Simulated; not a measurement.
A self-consistent single point of SiS₂ (Ibam, 6 atoms in the cell) with the unnamed code

Computed with PBE (plane waves, PAW; the unnamed code).

Input:

Unnamed-code input:
```yaml
crystal:
  lattice:
    - [-2.940233, 5.022408, 2.837610]
    - [2.940233, -5.022408, 2.837610]
    - [2.940233, 5.022408, -2.837610]
  atoms:
    - { symbol: Si, position: [0.750000, 0.750000, 0.000000] }
    - { symbol: Si, position: [0.250000, 0.250000, 0.000000] }
    - { symbol: S, position: [0.884750, 0.798560, 0.683310] }
    - { symbol: S, position: [0.115250, 0.201440, 0.316690] }
    - { symbol: S, position: [0.615250, 0.298560, 0.913810] }
    - { symbol: S, position: [0.384750, 0.701440, 0.086190] }
basis:
  ecutwfc: 420.0
kpoints:
  mp_grid: { grid: [6, 6, 6] }
hamiltonian:
  xc: pbe
  pseudopotentials: { kind: paw }
scf:
  occupations: { method: fermi_dirac, width: 0.02 }
output:
  forces: true
  eigenvalues: true
  stress: true
```

Output (repeated stretches shortened):

```
Pseudopotentials: kind: paw
Pseudopotential: Si, paw, valence charge 4
Pseudopotential: S, paw, valence charge 6
Crystal: 6 atoms, lattice volume = 167.613 Å³
Basis set: ecut = 420 eV, 3281 PW (Γ), exchange–correlation on 90×90×90 points (8 copies of the dense FFT grid, shifted against one another)
Bands: 22, of which v1, the nominal top of the filled ones, is band 16 counted from 1 (15 counted from 0)
Symmetry: 8 space group operations
Space group: Ibam (ITA 72), of the structure as read, at distance tolerance 5.5e-5 Å
k-points: 46 of 216
Initial density: superposition of atomic densities (neutral atoms: chi_scale 0, normalization atom), corrected by the library's trained network
Initial wavefunctions: pseudopotential atomic-orbital guess
Eigensolver: davidson
Functional: x = pbe(κ = 0.804, μ = 0.2195149727645171), c = pbe(β = 0.06672455060314922)
SCF iter   1: F=—  HF=-4883.855912 eV  |F-HF|=—  |Δ(HF+E_count)|=         —  Δρ=1.04e-3  dr2=9.72e-4  ethr=1.77e-3  ⟨swp⟩=8.2  Hψ=6502  notcnv=0
all-band conjugate gradients solve this SCF's bands
preconditioner: auto → Resta (q_TF=auto, 2.070 Å⁻¹)
SCF iter   2: F=—  HF=-4883.854594 eV  |F-HF|=—  |Δ(HF+E_count)|=   1.32e-3  Δρ=5.81e-4  dr2=2.72e-4  ethr=3.04e-6  ⟨swp⟩=2.4  Hψ=2250  notcnv=0  defer=71
SCF iter   3: F=—  HF=-4883.855260 eV  |F-HF|=—  |Δ(HF+E_count)|=   6.66e-4  Δρ=2.48e-4  dr2=4.93e-5  ethr=8.50e-7  ⟨swp⟩=2.3  Hψ=1602  notcnv=0  defer=71
SCF iter   4: F=—  HF=-4883.855516 eV  |F-HF|=—  |Δ(HF+E_count)|=   2.56e-4  Δρ=4.00e-5  dr2=5.48e-6  ethr=1.54e-7  ⟨swp⟩=2.0  Hψ=1672  notcnv=0  defer=71
SCF iter   5: F=—  HF=-4883.855520 eV  |F-HF|=—  |Δ(HF+E_count)|=   3.62e-6  Δρ=1.56e-5  dr2=1.06e-6  ethr=1.71e-8  ⟨swp⟩=2.1  Hψ=1417  notcnv=0  defer=71
SCF iter   6: F=-4883.855520 eV  HF=-4883.855520 eV  |F-HF|=1.55e-8  |Δ(HF+E_count)|=   3.66e-7  Δρ=2.69e-6  dr2=2.25e-8  ethr=3.13e-10  ⟨swp⟩=8.6  Hψ=5176  notcnv=0
SCF 1 converged in 6 iterations: F = -4883.855520 eV  dr2 = 2.25e-8
SCF converged after 6 iterations
Free energy (F): -4883.855520 eV
Harris-Foulkes:  -4883.855520 eV  (|F-HF|=1.55e-8)
Internal energy: -4883.855520 eV  (E = F + TS)
E sigma→0 (E₀):  -4883.855520 eV
Fermi energy:    3.209313 eV
--- Per-component energies (eV) ---
  E_band       = -112.181068
  E_kinetic    = 507.378041
  E_local      = -953.302603  (includes V_loc(G=0)·N_el)
  E_nonlocal   = 162.982401
  E_hartree    = 318.371696
  E_xc         = -497.541726
  E_vxc        = -441.330145  (∫ρ·V_xc dr)
  E_paw        = -3426.449589  (= ΣΔE_a)
  E_vpaw       = -24.655000  (= ΣTr[D̂ρ^β])
  E_aug_tail   = 0.000018  (compensation charges beyond the density's cutoff)
  E_ewald      = -995.293759
  E_smearing   = -0.000000  (= −TS)
  E_closure    = 0.000000  (closes the sum)
  Σ components = -4883.855520   (vs F -4883.855520, Δ=0.00e0)
--- Forces (eV/Å), atoms counted from 1 ---
  atom   1  Si    -0.00000000     0.00000000     0.00000000
  atom   2  Si     0.00000000     0.00000000     0.00000000
  atom   3  S      0.48433057     0.46927668     0.00000000
  atom   4  S     -0.48433057    -0.46927668     0.00000000
  atom   5  S      0.48433057    -0.46927668     0.00000000
  atom   6  S     -0.48433057     0.46927668     0.00000000
  max |Σ_I F_I| component: 1.11e-16 eV/Å
--- Stress (GPa, compression-positive) ---
       -1.677977       0.000000       0.000000
        0.000000      -1.511094       0.000000
        0.000000       0.000000      -3.166545
  P = ⅓ Tr σ = -2.1185 GPa (-21.185 kbar)
  The stress holds the Pulay correction. Without it, at fixed plane waves, as pw.x and ABINIT print it: P = -2.1260 GPa
--- Band table (eV; the first three rows and the last of 46) ---
  k-point 0: bands = ["-12.3568", "-10.4684", "-9.9712", "-9.8777", "-5.5602", "-3.9575", "-2.7306", "-1.8551", "-1.7564", "-0.7800", "-0.7510", "0.1519", "0.1843", "0.9791", "1.0596", "1.4633", "5.4191", "5.5467", "5.5676", "7.0363", "7.7055", "7.9663"]
  k-point 1: bands = ["-12.3367", "-10.4693", "-9.9946", "-9.9021", "-5.5650", "-3.8912", "-2.7308", "-1.8229", "-1.7522", "-0.7926", "-0.6992", "0.1438", "0.2565", "0.7013", "1.0040", "1.5613", "5.5706", "5.6713", "5.7662", "6.8457", "7.5034", "7.8224"]
  k-point 2: bands = ["-12.2949", "-10.4697", "-10.0579", "-9.9373", "-5.5743", "-3.7530", "-2.7148", "-1.8480", "-1.6427", "-0.8533", "-0.5135", "0.0513", "0.1514", "0.4685", "0.9163", "1.7244", "5.5202", "6.1419", "6.2421", "6.5142", "7.1453", "7.7791"]
  k-point 45: bands = ["-12.2503", "-10.4824", "-10.1052", "-9.9982", "-5.6507", "-3.6115", "-2.4316", "-1.6043", "-1.5028", "-0.4074", "-0.3049", "-0.1457", "-0.0487", "0.0714", "0.5317", "1.6528", "4.6040", "5.8246", "6.2312", "6.5482", "6.6344", "7.7027"]
```

The run converged in 6 iterations.

The starting cell comes from a database of computed structures (which also holds hypothetical and non-ambient phases and stackings), without a prior relaxation at this level. Its lattice was rescaled by a random factor within 2.5 % of one. The unnamed code's pressure includes its estimate of the finite-basis (Pulay) stress.
